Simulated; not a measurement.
A structure of (BaTiO3)1/(SrVO3)2 cubic perovskite (001) superlattice on SrVO3 (BaTiO3 held in this type, which need not be the stable form; untilted, as the cell's symmetry holds it, where a distortion can lie lower) off equilibrium:

```
CELL_PARAMETERS angstrom
      3.85821     0.00000     0.00000
      0.00000     3.85821     0.00000
      0.00000     0.00000    11.86276
ATOMIC_POSITIONS crystal
  Ba 0.00000 0.00000 0.00000
  O  0.50000 0.50000 0.00000
  Ti 0.50000 0.50000 0.17476
  O  0.50000 0.00000 0.17476
  O  0.00000 0.50000 0.17476
  Sr 0.00000 0.00000 0.34345
  O  0.50000 0.50000 0.34345
  V  0.50000 0.50000 0.50607
  O  0.50000 0.00000 0.50607
  O  0.00000 0.50000 0.50607
  Sr 0.00000 0.00000 0.66869
  O  0.50000 0.50000 0.66869
  V  0.50000 0.50000 0.83131
  O  0.50000 0.00000 0.83131
  O  0.00000 0.50000 0.83131
```

Method: PBE (plane waves to 420 eV, PAW). No spin–orbit coupling; the runs are not spin-polarised. Its k-point mesh 10×10×3, Fermi–Dirac width 0.05 eV.

**Question.** What forces act on the atoms (eV/Å, in the order given), and what is the pressure?

**Answer.** 
```tsv
atom	Fx	Fy	Fz
Ba1	0.000	0.000	0.249
O2	0.000	0.000	-0.063
Ti3	0.000	0.000	-0.100
O4	0.000	0.000	0.227
O5	0.000	0.000	0.227
Sr6	0.000	0.000	-0.204
O7	0.000	0.000	-0.152
V8	0.000	0.000	0.299
O9	0.000	0.000	-0.010
O10	0.000	0.000	-0.010
Sr11	0.000	0.000	0.018
O12	0.000	0.000	0.046
V13	0.000	0.000	-0.040
O14	0.000	0.000	-0.243
O15	0.000	0.000	-0.243
```

Pressure: 3.64 GPa.
